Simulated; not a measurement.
Unnamed-code run on Ni (Fm-3m, 1 atom in the cell): self-consistent single point.

Method of the run: PBE, PAW files (plane waves; the unnamed code).

```
CELL_PARAMETERS angstrom
      0.00000     1.74244     1.74244
      1.74244     0.00000     1.74244
      1.74244     1.74244     0.00000
ATOMIC_POSITIONS crystal
  Ni 0.00000 0.00000 0.00000
```
Moments meant for the start (each program seeds them in its own way; μB, in the order of the atoms Ni): 2.0.

Reference input (self-consistent single point, DFT, PBE, plane waves, PAW files): basis.ecutwfc = 420 eV; kpoints.mp_grid.grid = 21 21 21; hamiltonian.xc = pbe; hamiltonian.pseudopotentials = {kind: paw} (the program's default PAW files); magnetization.spin_polarized = true; scf.occupations.method = fermi_dirac; scf.occupations.width = 0.1 eV. This run's input differs from it in these lines:

Unnamed-code input:
```diff
@@ -9,3 +9,3 @@
 basis:
-  ecutwfc: 420.0 eV
+  ecutwfc: 840.0 eV
 kpoints:
```

The program printed (abridged):

```
SCF iter   1: F=—  HF=-5839.274674 eV  |F-HF|=—  |Δ(HF+E_count)|=         —  Δρ=1.91e-1 (↑1.91e-1 ↓8.90e-2)  dr2=7.79e-1  dr2_m=1.83e0  M=0.897 μB ∫|m|=0.959 μB  β_m=0.30  ethr=3.10e-3  ⟨swp⟩=3.6  Hψ=35792  notcnv=0
Mixer restart at iter 1: flushing history
all-band conjugate gradients solve this SCF's bands
preconditioner: auto → none
   [... lines left out ...]
SCF iter   8: F=—  HF=-5839.750135 eV  |F-HF|=—  |Δ(HF+E_count)|=   6.33e-9  Δρ=3.20e-6 (↑3.20e-6 ↓1.96e-6)  dr2=3.87e-10  dr2_m=5.60e-10  M=0.611 μB ∫|m|=0.696 μB  β_m=0.98  ethr=1.36e-10  ⟨swp⟩=2.3  Hψ=12315  notcnv=0  defer=131
SCF iter   9: F=-5839.750135 eV  HF=-5839.750135 eV  |F-HF|=5.49e-10  |Δ(HF+E_count)|=   2.12e-9  Δρ=2.22e-6 (↑1.35e-6 ↓2.22e-6)  dr2=7.31e-10  dr2_m=2.56e-11  M=0.611 μB ∫|m|=0.696 μB  ethr=2.15e-12  ⟨swp⟩=1.8  Hψ=24680  notcnv=0
SCF 1 converged in 9 iterations: F = -5839.750135 eV  dr2 = 7.31e-10
Magnetization: 0.6115 μB (9.3057 up, 8.6943 down)
Absolute magnetization: 0.6968 μB (∫|ρ↑−ρ↓|, with the PAW one-centre terms)
Spin contamination: 0.0063 ħ² per cell (⟨S²⟩ above its minimum at these occupations)
Per-site moments (μB) at R_I (Å): [(0.6477991855329802, 1.0164751903438176)]
Free energy (F): -5839.750135 eV
Internal energy: -5839.697816 eV  (E = F + TS)
E sigma→0 (E₀):  -5839.723975 eV
Entropy (-TS):   -0.052318 eV (-52.318 meV/atom)
Fermi energy:    18.576405 eV
--- Forces (eV/Å), atoms counted from 1 ---
  atom   1  Ni    -0.00000000     0.00000000    -0.00000000
--- Stress (GPa, compression-positive) ---
        6.415669       0.000000      -0.000000
        0.000000       6.415669       0.000000
       -0.000000       0.000000       6.415669
  P = ⅓ Tr σ = 6.4157 GPa (64.157 kbar)
  The stress holds the Pulay correction. Without it, at fixed plane waves, as pw.x and ABINIT print it: P = 6.4109 GPa
```

The run converged in 9 iterations. Against the reference run the free energy falls by 4.9 meV/atom, the pressure goes from 6.52 to 6.42 GPa and the size of the net moment stays at 0.61 μB/atom.

The starting cell comes from a database of computed structures (which also holds hypothetical and non-ambient phases and stackings), without a prior relaxation at this level. Its lattice was rescaled by a random factor within 2.5 % of one. With one magnetic atom in the cell only a parallel order is possible. The unnamed code's pressure includes its estimate of the finite-basis (Pulay) stress.
